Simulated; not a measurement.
Start of a relaxation of ZnO-ML on WS2 (WS2 trigonal-prismatic (1H); facing Zn atop S, held by symmetry; ZnO-ML a predicted or substrate-bound sheet, here free; layers strained to one cell):

```
CELL_PARAMETERS angstrom
      3.15936     0.00000     0.00000
     -1.57968     2.73608     0.00000
      0.00000     0.00000    24.49000
ATOMIC_POSITIONS crystal
  S  0.66667 0.33333 0.36750
  W  0.33333 0.66667 0.43160
  S  0.66667 0.33333 0.49571
  Zn 0.66667 0.33333 0.63250
  O  0.00000 0.00000 0.63250
```

These are PBE+D3(BJ) (plane waves to 420 eV, PAW) values and carry that method's errors. No spin–orbit coupling. Its k-point mesh 12×12×1, Fermi–Dirac width 0.01 eV. A dipole correction is on.

Held fixed: the whole cell; free forces relaxed under 0.012 eV/Å.

What does it relax into, and how much energy is released?

The energy falls by 0.024 eV, and the end has space group P3m1, which the start had and the run cannot lower; the largest move of an atom within the cell is 0.227 Å (Zn4).

```
CELL_PARAMETERS angstrom
      3.15936     0.00000     0.00000
     -1.57968     2.73608     0.00000
      0.00000     0.00000    24.49000
ATOMIC_POSITIONS crystal
  S  0.66667 0.33333 0.37285
  W  0.33333 0.66667 0.43722
  S  0.66667 0.33333 0.50135
  Zn 0.66667 0.33333 0.62322
  O  0.00000 0.00000 0.62519
```
